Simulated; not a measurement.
Step 5 of the relaxation of H interstitial started on S in monolayer 1H MoS2, charge 0: positions (Å) and forces (eV/Å). Calculation: PBE, PAW (plane waves to 420 eV). 3×3×1 Γ-centred k-points, spin-polarised from a moment of 1 μB. The relaxation began from host sites, with small random moves. Other starts of this defect can end lower.

```
49
Lattice="12.7386 0.0000 0.0000 -6.3693 11.0320 0.0000 0.0000 0.0000 20.0000" Properties=species:S:1:pos:R:3:forces:R:3 pbc="T T T"
Mo    -0.0155     1.8382     9.9953   -0.3750    0.2107   -0.4193
S      1.6218     0.9176    11.5887    0.2787   -0.1353    0.6662
S      1.5857     0.9212     8.4392   -0.0347   -0.0032    0.1149
Mo    -1.6176     4.6082     9.9964   -0.0061   -0.0211    0.0062
S     -0.0316     3.6931    11.5685    0.0166   -0.0113   -0.0322
S     -0.0252     3.6712     8.4402    0.0111    0.0275    0.0101
Mo    -3.1983     7.3537    10.0014   -0.0265   -0.0002    0.0033
S     -1.6069     6.4390    11.5661    0.0052   -0.0050   -0.0092
S     -1.6119     6.4402     8.4310   -0.0017    0.0126    0.0007
Mo    -4.7867    10.1246    10.0264    0.0516   -0.1296    0.0426
S     -3.1892     9.1842    11.5767   -0.0211    0.0422   -0.0312
S     -3.2112     9.2020     8.4480    0.0113    0.0028    0.0052
Mo     3.1724     1.8374    10.0163    0.0930    0.0496   -0.1017
S      4.7692     0.9161    11.5743   -0.0328    0.0137   -0.0214
S      4.7563     0.9217     8.4424    0.0030    0.0026    0.0111
Mo     1.5671     4.5998    10.0018    0.0288   -0.0374    0.0374
S      3.1654     3.6913    11.5709   -0.0034    0.0105   -0.0234
S      3.1627     3.6768     8.4447    0.0035    0.0187    0.0165
Mo    -0.0186     7.3557     9.9969    0.0102    0.0198    0.0035
S      1.5735     6.4404    11.5611   -0.0044   -0.0010   -0.0061
S      1.5747     6.4343     8.4353    0.0007    0.0108    0.0017
Mo    -1.6066    10.1122    10.0036   -0.0178    0.0231    0.0158
S     -0.0112     9.1923    11.5614    0.0032   -0.0017    0.0007
S     -0.0183     9.1964     8.4353    0.0012   -0.0045    0.0046
Mo     6.3543     1.8413    10.0023   -0.0067   -0.0058   -0.0145
S      7.9454     0.9190    11.5634   -0.0012    0.0031    0.0054
S      7.9421     0.9227     8.4342   -0.0061    0.0052    0.0045
Mo     4.7613     4.5967    10.0039   -0.0158    0.0070    0.0023
S      6.3547     3.6797    11.5657   -0.0015    0.0037    0.0073
S      6.3488     3.6780     8.4377   -0.0032    0.0069   -0.0022
Mo     3.1661     7.3596     9.9980    0.0048   -0.0090   -0.0004
S      4.7575     6.4389    11.5618   -0.0040   -0.0064    0.0021
S      4.7624     6.4374     8.4410    0.0008    0.0011    0.0051
Mo     1.5769    10.1151     9.9973   -0.0056    0.0165    0.0014
S      3.1682     9.1983    11.5616   -0.0108   -0.0059   -0.0058
S      3.1747     9.2004     8.4359   -0.0083   -0.0113    0.0077
Mo     9.5284     1.8452     9.9985    0.0192   -0.0257   -0.0028
S     11.1121     0.9229    11.5724    0.0368    0.0140   -0.0265
S     11.1320     0.9321     8.4385    0.0028   -0.0036    0.0294
Mo     7.9406     4.6006     9.9990    0.0033   -0.0051    0.0015
S      9.5318     3.6837    11.5591    0.0058    0.0021    0.0032
S      9.5325     3.6817     8.4358   -0.0062    0.0096   -0.0124
Mo     6.3548     7.3562    10.0058    0.0083    0.0331   -0.0030
S      7.9472     6.4350    11.5646   -0.0025   -0.0028    0.0113
S      7.9438     6.4408     8.4389   -0.0051    0.0053   -0.0058
Mo     4.7616    10.1228    10.0039   -0.0078   -0.0017    0.0164
S      6.3374     9.1880    11.5772    0.0208    0.0244   -0.0394
S      6.3630     9.2039     8.4500   -0.0250   -0.0064    0.0135
H      2.2705     0.7690    12.8769    0.0127   -0.1425   -0.2943
```

The cell's energy here lies 0.17 eV above the relaxed end, reached after 12 steps.
